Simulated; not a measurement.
Unnamed-code run on SiNi (Pm, 8 atoms in the cell): self-consistent single point.

Level of theory: PBE (plane waves, PAW; the unnamed code).

```xyz
8
Lattice="5.1570 0.0000 0.0000 0.0000 3.3313 0.0000 0.0000 0.0000 5.5865" Properties=species:S:1:pos:R:3 pbc="T T T"
Si     4.2343     2.4984     3.3031
Si     0.9226     0.8328     2.3334
Si     3.5011     0.8328     0.4599
Si     1.6558     2.4984     5.1266
Ni     2.6195     0.8328     3.8464
Ni     2.5375     2.4984     1.7401
Ni     5.1160     2.4984     1.0532
Ni     0.0410     0.8328     4.5333
```

Reference input (self-consistent single point, DFT, PBE, plane waves, default PAW files): basis.ecutwfc = 420 eV; kpoints.mp_grid.grid = 6 8 5; hamiltonian.xc = pbe; hamiltonian.pseudopotentials = {kind: paw} (the program's default PAW files); scf.occupations.method = gaussian; scf.occupations.width = 0.1 eV. This run's input differs from it in these lines:

Unnamed-code input:
```diff
@@ -17,3 +17,3 @@
 kpoints:
-  mp_grid: { grid: [6, 8, 5] }
+  mp_grid: { grid: [10, 13, 8] }
 hamiltonian:
@@ -22,3 +22,3 @@
 scf:
-  occupations: { method: gaussian, width: 0.1 }
+  occupations: { method: fermi_dirac, width: 0.02 }
 output:
```

Log, with long lists cut:

```
SCF iter   1: F=—  HF=-25906.125078 eV  |F-HF|=—  |Δ(HF+E_count)|=         —  Δρ=3.56e-3  dr2=2.76e-3  ethr=1.77e-3  ⟨swp⟩=6.6  Hψ=60298  notcnv=0  defer=10
all-band conjugate gradients solve this SCF's bands
preconditioner: auto → Kerker (q_TF=auto, 2.689 Å⁻¹)
SCF iter   2: F=—  HF=-25906.124971 eV  |F-HF|=—  |Δ(HF+E_count)|=   1.07e-4  Δρ=1.94e-3  dr2=1.12e-3  ethr=3.14e-6  ⟨swp⟩=2.0  Hψ=31450  notcnv=0  defer=570
   [... lines left out ...]
SCF iter   5: F=—  HF=-25906.125096 eV  |F-HF|=—  |Δ(HF+E_count)|=   8.62e-6  Δρ=4.00e-5  dr2=1.59e-6  ethr=3.66e-8  ⟨swp⟩=2.4  Hψ=22836  notcnv=0  defer=570
SCF iter   6: F=—  HF=-25906.125096 eV  |F-HF|=—  |Δ(HF+E_count)|=   2.15e-7  Δρ=1.86e-5  dr2=2.49e-7  ethr=1.80e-9  ⟨swp⟩=2.0  Hψ=22747  notcnv=0  defer=570
SCF iter   7: F=—  HF=-25906.125096 eV  |F-HF|=—  |Δ(HF+E_count)|=   4.64e-9  Δρ=1.29e-5  dr2=1.05e-7  ethr=1.14e-10  ⟨swp⟩=8.8  Hψ=65925  notcnv=0
SCF iter   8: F=-25906.125096 eV  HF=-25906.125096 eV  |F-HF|=1.64e-8  |Δ(HF+E_count)|=   1.22e-8  Δρ=4.52e-6  dr2=1.45e-8  ethr=1.14e-10  ⟨swp⟩=4.0  Hψ=53877  notcnv=0
SCF 1 converged in 8 iterations: F = -25906.125096 eV  dr2 = 1.45e-8
Free energy (F): -25906.125096 eV
Internal energy: -25906.122898 eV  (E = F + TS)
E sigma→0 (E₀):  -25906.123997 eV
Entropy (-TS):   -0.002198 eV (-0.275 meV/atom)
Fermi energy:    14.913478 eV
--- Forces (eV/Å), atoms counted from 1 ---
  atom   1  Si    -0.12104406     0.00000000    -0.45512102
  atom   2  Si    -0.03594583     0.00000000    -0.05534656
  atom   3  Si    -0.00083143     0.00000000     0.12940653
  atom   4  Si     0.01315001     0.00000000    -0.00672826
  atom   5  Ni     0.00514449     0.00000000    -0.03414528
  atom   6  Ni     0.07994814     0.00000000     0.16832110
  atom   7  Ni    -0.06001226     0.00000000     0.04451001
  atom   8  Ni     0.11959576     0.00000000     0.20910157
--- Stress (GPa, compression-positive) ---
        3.094824       0.000000       0.046057
        0.000000       4.012553       0.000000
        0.046057       0.000000       3.153687
  P = ⅓ Tr σ = 3.4204 GPa (34.204 kbar)
  The stress holds the Pulay correction. Without it, at fixed plane waves, as pw.x and ABINIT print it: P = 3.3708 GPa
```

The run converged in 8 iterations. Against the reference run the free energy drops by 2.0 meV/atom, the pressure moves little (3.46 to 3.42 GPa) and the largest force moves little (0.468 to 0.471 eV/Å).

The starting cell comes from a database of computed structures (which also holds hypothetical and non-ambient phases and stackings), without a prior relaxation at this level. Its lattice was rescaled by up to half a per cent. One atom was moved a little off its site on purpose. Spin polarisation is off. With a pressure of about 3 GPa the cell is away from its equilibrium volume at this level. The unnamed code's pressure includes its estimate of the finite-basis (Pulay) stress.

Cost on one core of a shared machine: roughly 3 min.
